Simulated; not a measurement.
Band offsets of MgTe less InSb at a (110) junction, both in the zinc blende type (MgTe held in this type, which need not be the stable form) on the lattice of MgTe, plain interfaces, from a 7/7 superlattice relaxed at PBE. Every level ran on that geometry; hybrids on coarser meshes.

Methods: PBE (plane waves to 420 eV, PAW); HSE06 (plane waves to 420 eV, PAW); HSE06 with spin-orbit coupling (plane waves to 420 eV, PAW). Geometries and values that name no level are of the first. Values not marked SOC have no spin–orbit coupling. Its k-point mesh 7×5×1, Fermi–Dirac width 0.01 eV. HSE06 ran on meshes of its own (4×3×4, 4×3×1); its edges and gaps are taken over the mesh and over extra points off it, mostly where PBE has its edges.

| level | valence offset (eV) | conduction offset (eV) | alignment |
|---|---|---|---|
| HSE06 | -1.61 | +1.42 | – |
| HSE06+SOC | -1.58 | +1.25 | type I |

Problem. Why is there no PBE row?

Solution. PBE closes the gap, or all but closes it, in a layer or in the superlattice, so band counts don't tell its edges and its line-up can't be trusted.
